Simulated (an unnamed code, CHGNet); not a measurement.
For YGe (Cmcm, No. 63, 4 atoms in the cell; start mp-9971), the machine-learned potential CHGNet 0.3.0 (trained on PBE and PBE+U data) gives:

| Quantity | Value |
|---|---|
| volume per atom | 23.19 Å³/atom |
| enthalpy of formation | -0.964 eV/atom |

Problem. What does LDA (unnamed code, PAW) give for the same quantities?

Solution. 
- equilibrium volume per atom: 21.41 Å³/atom (falls by 7.7 %)
- formation enthalpy: -0.999 eV/atom (moves by -0.035 eV/atom)

Changes are worked out from the printed values.

Unless a cell is named, each level is at its own relaxed cell (CHGNet 0.3.0 23.19, LDA 21.41 Å³/atom).

Caveats: the relaxation could not lower the start's symmetry, so the cell can be a saddle point above a distorted one (CHGNet 0.3.0, LDA). The unnamed code's density-functional and Hartree–Fock values are scalar-relativistic unless marked +SOC, with PAW data made under PBE.

A start named mp-… is a Materials Project structure, which need not be a measured phase.
